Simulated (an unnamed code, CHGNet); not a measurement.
## Fluorite CoSi₂: properties by level of theory

Reference values: lattice constant a 5.365 Å (measured, room temperature, not corrected to a static lattice; as tabulated in Hegde and Bowen (2014), arXiv:1405.1317); formation enthalpy -0.362 ± 0.01 eV/atom (measured, 298 K, copied from a table, unchecked, no zero-point or thermal correction; as tabulated in Wang et al. (2021), doi:10.1038/s41598-021-94550-5).

```
level (code)         equilibrium lattice constant a (Å)  enthalpy of formation (eV/atom)
-------------------  ----------------------------------  -------------------------------
CHGNet 0.3.0                                      5.363                           -0.543
PBE-D3(BJ) (unnamed code)                               5.304                                …
r²SCAN (unnamed code)                                       …                           -0.411
HSE06 (unnamed code)                                        …                                …
```

Complete the blanks.


- PBE-D3(BJ) (unnamed code), enthalpy of formation (eV/atom): -0.568
- r²SCAN (unnamed code), equilibrium lattice constant a (Å): 5.315
- HSE06 (unnamed code), equilibrium lattice constant a (Å): 5.296
- HSE06 (unnamed code), enthalpy of formation (eV/atom): -0.359

Differences from the reference values (errors of the level alone only where the reference is corrected to a static lattice):

```csv
level,lattice constant a (%),formation enthalpy (eV/atom)
CHGNet 0.3.0,-0.04,-0.181
PBE-D3(BJ),-1.14,-0.206
r²SCAN,-0.93,-0.049
HSE06,-1.29,+0.003
```

Nearest: lattice constant a, not ranked (reference at room or unstated temperature); formation enthalpy, not ranked (one source).

Machine-learned potentials (CHGNet 0.3.0) are trained on DFT data: a solid inside that data is no test of them.

Caveats: exact exchange on metals is sensitive to the k mesh and can open a false gap (HSE06); the energies of CHGNet 0.3.0 can hold anion corrections fitted to measured formation enthalpies (CHGNet 0.3.0). The unnamed code's density-functional and Hartree–Fock values are scalar-relativistic unless marked +SOC, with PAW data made under PBE.

The crystal itself was run without spin with PBE-D3(BJ), r²SCAN, HSE06; a magnetic state was not tried in these runs.

Differences are worked out from the printed values.

The computed numbers hold no vibrational or temperature effects.
